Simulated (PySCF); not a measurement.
PySCF 2.14.0, B3LYP/def2-svpd: Zr(S)(F)2 ([F][Zr]([F])=[S]), 4 atoms. The geometry is a generated start, not checked to be a minimum at this level.

| Quantity | Result |
|---|---|
| task | energy |
| method | b3lyp |
| basis | def2-svpd |
| mol.max_memory | 7000 MB |
| mf.init_guess | minao (default) |
| mf.DIIS | CDIIS (default) |
| mf.diis_space | 8 (default) |
| mf.conv_tol | 1e-09 (default) |
| mf.grids.level | 3 (default) |
| effective core potentials | those of the basis set, past Kr |
| basis functions (reference run) | 107 |
| grid points (reference run) | 69800 |

```xyz
4

Zr    -0.2550     0.0466     0.0720
S      1.8484    -0.5637    -0.6394
F     -0.5166    -0.5379     1.7952
F     -1.0768     1.0550    -1.2278
```

The reference run uses exact four-centre integrals. Single runs; times are not shown.

Settings tried, all else as in the reference:
- COSX exchange (sgx_fit, pjs) with fitted J, mf.with_df.grids_level_i = 1, mf.with_df.grids_level_f = 1
- density fitting
- COSX exchange (sgx_fit, pjs) with fitted J, mf.with_df.grids_level_i = 1, mf.with_df.grids_level_f = 4
- density fitting, auxbasis = autoaux
- density fitting of J alone, exact K
- COSX exchange (sgx_fit, pjs) with fitted J, mf.with_df.grids_level_i = 1, mf.with_df.grids_level_f = 3
- COSX exchange (sgx_fit, pjs) with fitted J, mf.with_df.grids_level_i = 1, mf.with_df.grids_level_f = 2 (default)
- density fitting, auxbasis = def2-universal-jfit

**Question.** Which settings reproduce the reference to 0.10 meV/atom in energy?

**Answer.** Within it: density fitting, auxbasis = autoaux. Outside: density fitting; COSX exchange (sgx_fit, pjs) with fitted J, mf.with_df.grids_level_i = 1, mf.with_df.grids_level_f = 2 (default); density fitting of J alone, exact K; COSX exchange (sgx_fit, pjs) with fitted J, mf.with_df.grids_level_i = 1, mf.with_df.grids_level_f = 4; COSX exchange (sgx_fit, pjs) with fitted J, mf.with_df.grids_level_i = 1, mf.with_df.grids_level_f = 3; COSX exchange (sgx_fit, pjs) with fitted J, mf.with_df.grids_level_i = 1, mf.with_df.grids_level_f = 1; density fitting, auxbasis = def2-universal-jfit.

| setting | energy against the reference |
|---|---|
| density fitting, auxbasis = autoaux | +0.074 meV/atom |
| density fitting | −0.17 meV/atom |
| COSX exchange (sgx_fit, pjs) with fitted J, mf.with_df.grids_level_i = 1, mf.with_df.grids_level_f = 2 (default) | −0.33 meV/atom |
| density fitting of J alone, exact K | −0.48 meV/atom |
| COSX exchange (sgx_fit, pjs) with fitted J, mf.with_df.grids_level_i = 1, mf.with_df.grids_level_f = 4 | −0.48 meV/atom |
| COSX exchange (sgx_fit, pjs) with fitted J, mf.with_df.grids_level_i = 1, mf.with_df.grids_level_f = 3 | −0.50 meV/atom |
| COSX exchange (sgx_fit, pjs) with fitted J, mf.with_df.grids_level_i = 1, mf.with_df.grids_level_f = 1 | −1.7 meV/atom |
| density fitting, auxbasis = def2-universal-jfit | +3300 meV/atom |

Total energies are compared; such shifts often cancel in part in energy differences. sgx_fit (COSX, pjs=True) fits J as well, so its difference is the sum of the grid's shift in exchange and the fit's in Coulomb. def2-universal-jfit is made for Coulomb alone and misses functions that exchange needs. No test of the SCF solution's stability was run. Also tried and not ranked: density fitting, auxbasis = def2-universal-jkfit (same energy as a listed run). The tolerance is a choice made for this comparison.
